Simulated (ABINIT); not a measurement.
# Short convergence ladders for black phosphorus (4 atoms in the cell; Cm, since one atom is displaced)

```xyz
4
Lattice="1.6467 -5.2138 0.0000 1.6467 5.2138 0.0000 0.0000 0.0000 4.3581" Properties=species:S:1:pos:R:3 pbc="T T T"
P      1.6467     4.1533     4.0568
P      1.6467     1.0605     1.8278
P      1.6467    -1.0605     2.5303
P      1.6467    -4.1533     0.3513
```

Base method: PBE, norm-conserving pseudopotentials (PseudoDojo nc-sr-05 PBE standard) (plane waves; ABINIT 10.0.3).

Base settings: pseudos = [P.upf]; ecut = 22 Ha; ixc = 11; occopt = 3; tsmear = 0.00183747 Ha; ngkpt = 4 4 3; nshiftk = 1; shiftk = 0 0 0; potentials = PseudoDojo nc-sr-05 PBE standard; nband = 15.

The count of work is k-points × plane waves × bands × iterations; it is no time. Core times come from one kind of shared machine, to one figure; runs under 30 s give none.

**Shifted k-point meshes**

In this ladder: shiftk = 0.5 0.5 0.5.

Only quantities that move along the ladder and can be compared are tabulated.

```csv
ngkpt,free energy less the last step's (meV/atom),pressure (GPa),largest difference of a force vector from the last step's (eV/Å),count of work / last,core time / last (rough)
2 2 2,219.06,5.72,0.861,0.0084,–
3 3 3,32.55,3.21,0.185,0.028,–
5 5 3,-2.23,3.12,0.040,0.068,0.08
6 6 4,0.76,3.04,0.031,0.12,0.10
7 7 5,0.01,3.08,0.015,0.20,0.3
8 8 6,-0.05,3.08,0.008,0.30,0.3
12 12 9,0.00,3.07,0.000,1.0,1
```

Coarsest ngkpt that holds the free energy within 5 meV/atom of the last step, with all finer ones: 5 5 3, at 0.068 of the last step's count of work and about 0.08 of the last step's time; the step before is off by 33 meV/atom.

Coarsest ngkpt that holds the pressure within 1 GPa of the last step, with all finer ones: 3 3 3, at 0.028 of the last step's count of work; the step before is off by 2.6 GPa.

**The width of Fermi-Dirac smearing**

The mesh stays at the base's, so the ladder's end is converged at best in this setting alone.

Only quantities that move along the ladder and can be compared are tabulated.

| tsmear | free energy less the last step's (meV/atom) | pressure (GPa) | largest difference of a force vector from the last step's (eV/Å) |
|---|---|---|---|
| 0.0183747 Ha | -78.51 | 3.22 | 0.180 |
| 0.00734986 Ha | -5.43 | 3.10 | 0.065 |
| 0.00367493 Ha | -0.81 | 3.14 | 0.035 |
| 0.00073499 Ha | 0.00 | 3.11 | 0.000 |

Widest tsmear that holds the forces within 0.02 eV/Å: not settled: the last two steps still differ by 0.035 eV/Å, over half the tolerance, so the ladder does not show it.

Widest tsmear that holds the free energy within 5 meV/atom of the last step, with all finer ones: 0.00367493 Ha; the step before is off by 5.4 meV/atom.

Widest tsmear that holds the pressure within 0.05 GPa of the last step, with all finer ones: 0.00734986 Ha; the step before is off by 0.11 GPa.

On the base run: the starting cell has typed, rounded lattice constants, without a prior relaxation at this level. Its lattice was rescaled by up to half a per cent. One atom was moved a little off its site on purpose. In the base run, with a pressure of about 3 GPa the cell is away from its equilibrium volume at this level.

Left out of this page: 1 run of the series failed or unconverged.
